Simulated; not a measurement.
An ideal cubic perovskite cell is held by its symmetry; such compounds can tilt or shift off centre at room temperature.

Crystal: LaAlO$_{3}$ (Pm-3m, cubic perovskite, 5 atoms a cell, 10.8 Å³ an atom); planes in its conventional cell.

The numbers are results of r2SCAN (plane waves, PAW), not measurements.

The gap is the functional's own, uncorrected, and κ follows it; spin-orbit coupling is left out. Mid-gap values are interpolated between the computed energies.

```tsv
plane	area of the cell (Å²)	mid-gap κ (1/Å)	largest κ in the gap (1/Å)
(001)	14.3	0.39	0.40
(110)	20.2	(withheld)	(withheld)
(111)	24.8	(withheld)	(withheld)
```

Task: The slowest decay depends on the direction. Supply the withheld values.

Result: 
- (110), mid-gap κ (1/Å): 0.34
- (110), largest κ in the gap (1/Å): 0.34
- (111), mid-gap κ (1/Å): 0.37
- (111), largest κ in the gap (1/Å): 0.37
